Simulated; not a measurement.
Unnamed-code run on LaGe3Os (I4mm, 5 atoms in the cell): self-consistent single point.

Method: PBEsol, PAW files made with PBE (plane waves; the unnamed code).

```xyz
5
Lattice="-2.2245 2.2245 5.0905 2.2245 -2.2245 5.0905 2.2245 2.2245 -5.0905" Properties=species:S:1:pos:R:3 pbc="T T T"
La     0.0000     0.0000    10.1641
Ge     0.0000     0.0000     4.3335
Ge     2.2245     0.0000     2.6436
Ge     0.0000     2.2245     2.6436
Os     0.0000     0.0000     6.7061
```

Reference input (self-consistent single point, DFT, LDA (PW92), plane waves, PAW files made with PBE): kpoints.mp_grid.grid = 6 6 6; hamiltonian.xc = lda; hamiltonian.pseudopotentials = {kind: paw} (the program's default PAW files); scf.occupations.method = fermi_dirac; scf.occupations.width = 0.1 eV. This run's input differs from it in these lines:

Unnamed-code input:
```diff
@@ -14,3 +14,3 @@
 hamiltonian:
-  xc: lda
+  xc: pbesol
   pseudopotentials: { paw: { folder: ./paw }, kind: paw }
```

Log, with long lists cut:

```
SCF iter   1: F=—  HF=-30178.702669 eV  |F-HF|=—  |Δ(HF+E_count)|=         —  Δρ=6.94e-2  dr2=1.14e1  ethr=3.10e-3  ⟨swp⟩=5.9  Hψ=4091  notcnv=0
all-band conjugate gradients solve this SCF's bands
preconditioner: auto → Kerker (q_TF=auto, 2.561 Å⁻¹)
SCF iter   2: F=—  HF=-30177.696599 eV  |F-HF|=—  |Δ(HF+E_count)|=    1.01e0  Δρ=3.70e-2  dr2=3.30e0  ethr=3.10e-3  ⟨swp⟩=2.7  Hψ=2255  notcnv=0
   [... lines left out ...]
SCF iter   7: F=—  HF=-30177.105367 eV  |F-HF|=—  |Δ(HF+E_count)|=   1.07e-5  Δρ=1.24e-4  dr2=2.67e-5  ethr=2.55e-7  ⟨swp⟩=2.0  Hψ=2390  notcnv=0
SCF iter   8: F=—  HF=-30177.105362 eV  |F-HF|=—  |Δ(HF+E_count)|=   4.68e-6  Δρ=4.19e-5  dr2=2.08e-6  ethr=3.87e-8  ⟨swp⟩=2.0  Hψ=2214  notcnv=0
SCF iter   9: F=—  HF=-30177.105360 eV  |F-HF|=—  |Δ(HF+E_count)|=   2.02e-6  Δρ=1.86e-5  dr2=4.85e-7  ethr=3.02e-9  ⟨swp⟩=3.0  Hψ=2384  notcnv=0
SCF iter  10: F=-30177.105360 eV  HF=-30177.105360 eV  |F-HF|=4.88e-8  |Δ(HF+E_count)|=   2.18e-7  Δρ=5.81e-6  dr2=7.27e-8  ethr=1.45e-10  ⟨swp⟩=6.1  Hψ=6520  notcnv=0
SCF 1 converged in 10 iterations: F = -30177.105360 eV  dr2 = 7.27e-8
Free energy (F): -30177.105360 eV
Internal energy: -30177.049619 eV  (E = F + TS)
E sigma→0 (E₀):  -30177.077489 eV
Entropy (-TS):   -0.055741 eV (-11.148 meV/atom)
Fermi energy:    13.498128 eV
--- Forces (eV/Å), atoms counted from 1 ---
  atom   1  La    -0.00000000    -0.00000000    -0.02579287
  atom   2  Ge    -0.00000000     0.00000000    -0.02752898
  atom   3  Ge    -0.00000000    -0.00000000     0.01409997
  atom   4  Ge     0.00000000     0.00000000     0.01409997
  atom   5  Os     0.00000000    -0.00000000     0.02493827
--- Stress (GPa, compression-positive) ---
       -2.515735       0.000000      -0.000000
        0.000000      -2.515735       0.000000
       -0.000000       0.000000      -2.106836
  P = ⅓ Tr σ = -2.3794 GPa (-23.794 kbar)
  The stress holds the Pulay correction. Without it, at fixed plane waves, as pw.x and ABINIT print it: P = -2.4248 GPa
```

The run converged in 10 iterations. Against the reference run the pressure goes from -4.96 to -2.38 GPa and the largest force goes from 0.095 to 0.028 eV/Å.

The starting cell comes from a database of computed structures (which also holds hypothetical and non-ambient phases and stackings), without a prior relaxation at this level. Spin polarisation is off. The unnamed code's pressure includes its estimate of the finite-basis (Pulay) stress.
